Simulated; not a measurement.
CsCl-type TbRh, treated with LDA (PAW).

Run with plane-wave cutoff 500 eV, 16×16×16 k mesh, Fermi–Dirac smearing 0.1 eV, spin-polarised start, scalar-relativistic PAW data made under PBE.

Cell (relaxed at this level):

```cif
data_RhTb
_chemical_formula_sum 'Tb1 Rh1'
_space_group_name_H-M_alt 'Pm-3m'
_space_group_IT_number 221
_space_group_name_Hall '-P 4 2 3'
_cell_length_a 3.33368
_cell_length_b 3.33368
_cell_length_c 3.33368
_cell_angle_alpha 90.000
_cell_angle_beta 90.000
_cell_angle_gamma 90.000
loop_
_atom_site_label
_atom_site_type_symbol
_atom_site_symmetry_multiplicity
_atom_site_Wyckoff_symbol
_atom_site_fract_x
_atom_site_fract_y
_atom_site_fract_z
_atom_site_occupancy
Tb1 Tb 1 b 0.50000 0.50000 0.50000 1
Rh1 Rh 1 a 0.00000 0.00000 0.00000 1
```

Task: Give the computed magnetic moment (largest site, within a sphere).

Result: 
- magnetic moment (largest site, within a sphere): 5.91 μB

The run finds no gap.

Note: the magnetic order was assumed, not searched for or taken from measurement; the 4f shell is treated without U or exact exchange, so its levels and filling can be wrong; the volume lies 7 % below that of the published cell.

Moments are spin moments.

Spin–orbit coupling is not included.

The computed numbers hold no vibrational or temperature effects.
